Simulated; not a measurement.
# By hand: energy of one form of V over another

We look at the energy of one form of V over another. The value is E(A) − E(B), in meV per atom.

A: V (diamond, Fd-3m), 2 atoms in the cell; this is a structure built by hand that this text hasn't matched to a measured one; spin state with PBE: parallel moments, net moment 3.7 μB a cell.
```yaml
crystal:
  lattice:
    - [0.00000, 2.73270, 2.73270]
    - [2.73270, 0.00000, 2.73270]
    - [2.73270, 2.73270, 0.00000]
  atoms:
    - { symbol: V, position: [0.00000, 0.00000, 0.00000] }
    - { symbol: V, position: [0.25000, 0.25000, 0.25000] }
```

B: V (bcc, Im-3m), 1 atom in the cell; spin state with PBE: no moments. Conventional cell: a = b = c = 2.999 Å, α = β = γ = 90.00°.

Setting: static, neutral cells (PAW) whose structures rest at the PBE level. The program runs with its default PAW set. Other levels take these structures. The lattices are those relaxed with PBE, so at other levels the solids can be strained, which adds to the spread. A dispersion term (D3(BJ), or D4 for r2SCAN) was computed beside these levels and is taken off wherever the name lacks it. Spin states are those reached from the starting moments, not proven ground states. No phonons were computed, so the higher form may be unstable once its symmetry is let go.

Total energies of the cells in eV, at zero smearing width. They compare only within one column; the weights balance every element.

| cell | atoms | weight | PBE | RPBE |
|---|---|---|---|---|
| A: V (diamond) | 2 | +1 | -5820.21652 | -5829.22351 |
| B: V (bcc) | 1 | −2 | -2912.41139 | -2916.82098 |

PBE: (-5820.21652) − 2 × (-2912.41139) = 4.606 eV; dividing by 2 atoms gives 2303 meV/atom.

RPBE: (-5829.22351) − 2 × (-2916.82098) = 4.418 eV; dividing by 2 atoms gives 2209 meV/atom.
